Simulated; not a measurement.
The slab is Si(100) surface of dimers buckled in the p(2x2) pattern, one row of 4 dimers, 5 layers, bottom layer H-capped and fixed; cell 7.7 x 15.3 Å; about 6 Å thick over its heavy atoms, 24 atoms held; the lower dihydride is canted and the layers over it are shifted sideways by a few tenths of an Å, alike in all states. All values below come from PBE-D3(BJ) (plane waves to 420 eV, PAW). Sampling: 2x1x1 k points. The slab states were run without spin polarisation. Slab thickness, cell and mesh are as stated and are not converged limits. All energies are electronic energies at 0 K, without vibrations. Relaxed states are local minima reached from one prepared geometry each.

Two relaxed structures of one slab. First:

```
atom    x (Å)   y (Å)   z (Å)
------  -----  ------  ------
Si(5)   1.085   6.541   6.437
Si(7)   4.683   6.294   6.378
Si(28)  1.560   8.324   7.971
Si(30)  3.914   8.304   7.363
Si(32)  1.079  10.101   6.417
Si(34)  4.668  10.313   6.363
P(a0)   5.168   8.329   9.287
H(a1)   4.995   7.267  10.211
H(a2)   6.584   8.310   9.072
H(a3)   5.010   9.470  10.115
```

Second:

| atom | x (Å) | y (Å) | z (Å) |
|---|---|---|---|
| Si(5) | 1.060 | 6.441 | 6.384 |
| Si(7) | 4.686 | 6.331 | 6.416 |
| Si(28) | 1.755 | 8.315 | 7.630 |
| Si(30) | 4.154 | 8.309 | 7.584 |
| Si(32) | 1.060 | 10.183 | 6.372 |
| Si(34) | 4.679 | 10.282 | 6.406 |
| P(a0) | 5.168 | 8.293 | 9.623 |
| H(a1) | 1.192 | 8.300 | 9.020 |
| H(a2) | 4.340 | 7.250 | 10.149 |
| H(a3) | 4.352 | 9.340 | 10.162 |

Q: Which bonds form, break or change markedly between them, and what is the energy change?

A: 
```csv
pair,first (Å),second (Å),change
Si(28)-H(a1),4.24,1.50,forms
P(a0)-H(a1),1.42,3.74,breaks
```
Energy change -0.92 eV.
